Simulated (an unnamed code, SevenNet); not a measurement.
# GaSe (R3m, No. 160; start mp-11342; another space group than a measured phase of this formula): properties by level of theory

```
level (code)              lattice constant a (Å)  c axis length (Å)
------------------------  ----------------------  -----------------
SevenNet-0 (SevenNet)                      3.821             26.083
SevenNet-l3i5 (SevenNet)                   3.820             26.087
LDA (unnamed code)                               3.715             23.465
PBE (unnamed code)                               3.815                  …
```

Question: Fill in the missing entries.

Answer: 
- PBE (unnamed code), c axis length (Å): 27.264

Caveats: the relaxation could not lower the start's symmetry, so the cell can be a saddle point above a distorted one (SevenNet-0, SevenNet-l3i5, LDA, PBE). The unnamed code's density-functional and Hartree–Fock values are scalar-relativistic unless marked +SOC, with PAW data made under PBE.

A start named mp-… is a Materials Project structure, which can be a computed phase never made.
